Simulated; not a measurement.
CsSnI3, pressure series

Consider CsSnI3 in the cubic perovskite structure (space group Pm-3m, No. 221; a = 6.271 Å).

Cell and atoms are relaxed at each pressure. The base's relaxation stopped with the cell slightly too small, so the steps in lattice parameter and band gap from the base to 0.3 GPa come out too small.

Calculations: PBE (PAW; 420 eV plane waves; without spin-orbit coupling).

Notes on the quantities. enthalpy: H = E + PV relative to the base's energy.

```tsv
variant	band gap	enthalpy	lattice parameter a
base	0.45 eV	–	11.851 bohr
pressure −2 GPa	1.15 eV	-0.68 eV/atom	12.746 bohr
pressure −1 GPa	0.78 eV	-0.32 eV/atom	12.192 bohr
pressure 0.3 GPa	0.40 eV	+0.09 eV/atom	11.804 bohr
pressure 0.7 GPa	[?]	+0.21 eV/atom	[?]
pressure 1.5 GPa	0.12 eV	+0.45 eV/atom	11.561 bohr
pressure 3 GPa	zero	+0.86 eV/atom	11.331 bohr
pressure 5 GPa	zero	+1.38 eV/atom	11.099 bohr
pressure 7.5 GPa	zero	+1.99 eV/atom	10.875 bohr
pressure 10 GPa	zero	+2.57 eV/atom	10.696 bohr
```

### Question
Fill in the withheld entries from the trend.

### Answer

- pressure 0.7 GPa, band gap: 0.30 eV
- pressure 0.7 GPa, lattice parameter a: 11.714 bohr

A case with no gap was solved on a k-mesh chosen for an insulator, which is coarse for it. With I present, leaving out spin-orbit coupling can change the band edges. Load acts through the strain it causes; cell and atoms are relaxed under it. Whether these cells are dynamically stable was not tested. No other phases were tried under pressure. All final runs are without spin polarisation. Many cubic perovskites are stable only at high temperature; tilts and polar distortions were not tested. The zero or small gap of CsSnI3 under pressure 0.7 GPa, CsSnI3 under pressure 1.5 GPa, CsSnI3 under pressure 3 GPa and CsSnI3 under pressure 5 GPa can change with the level of theory.
